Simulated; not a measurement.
All values below come from PBE (plane waves to 420 eV, PAW).

Host crystal: rock-salt TiN, a metal or without a clear band gap (PBE).

Plane-averaged electrostatic potential energy along the normal, in eV from the Fermi level, for Al on the 1x1 (100) surface of rock-salt TiN (cut with top plane N + Ti), one in a 2x1 cell, started at the site 'top N':

(z (Å), V (eV)): (5.10, 2.89); (5.38, 2.89); (5.67, 2.89); (5.95, 2.89); (6.23, 2.89); (6.52, 2.88); (6.80, 2.87); (7.08, 2.84); (7.37, 2.79); (7.65, 2.68); (7.93, 2.44); (8.22, 1.93); (8.50, 0.77); (8.78, -2.00); (9.07, -8.97); (9.35, -16.22); (9.63, -18.32); (9.92, -14.55); (10.20, -8.53); (10.48, -4.22); (10.77, -3.15); (11.05, -7.18); (11.33, -14.47); (11.62, -18.98); (11.90, -17.29); (12.18, -10.94); (12.47, -5.01); (12.75, -2.64); (13.03, -4.59); (13.32, -10.41); (13.60, -16.97); (13.88, -19.02); (14.17, -14.83); (14.45, -7.63); (14.73, -3.22); (15.02, -3.58); (15.30, -7.95); (15.58, -14.55); (15.87, -18.61); (16.15, -16.70); (16.43, -9.78); (16.72, -3.18); (17.00, -0.88); (17.28, -0.93); (17.57, -1.00); (17.85, -0.76); (18.13, -0.50); (18.42, 0.06); (18.70, 1.43); (18.98, 2.70); (19.27, 3.36); (19.55, 3.70); (19.83, 3.86); (20.12, 3.94); (20.40, 3.98); (20.68, 4.00); (20.97, 4.01); (21.25, 4.01); (21.53, 4.01); (21.82, 4.01); (22.10, 4.02); (22.38, 4.02)

Set-up: 17 atoms, 6.5 Å thick at the start under the adsorbate (thin: gaps and levels are the slab's own); mesh 5x10x1; 0.1 eV smearing; dipole correction on; 8 atoms held, the rest relaxed; start symmetry kept, larger cells not searched; no spin, no spin-orbit, no U, no dispersion correction. At the end it is bonded to N + 4 Ti. In PBE it is, or lies within 0.03 eV of, the lowest of the starts that converged.

**Question.** The surface cell has an area of 18.04 Å². What dipole along the normal does the step between the two vacuum levels imply?

**Answer.** the top vacuum level lies 1.12 eV above the bottom one; p = −ε₀ A ΔV (ε₀ = 0.005526 e/(V·Å)) gives -0.11 e·Å a cell.
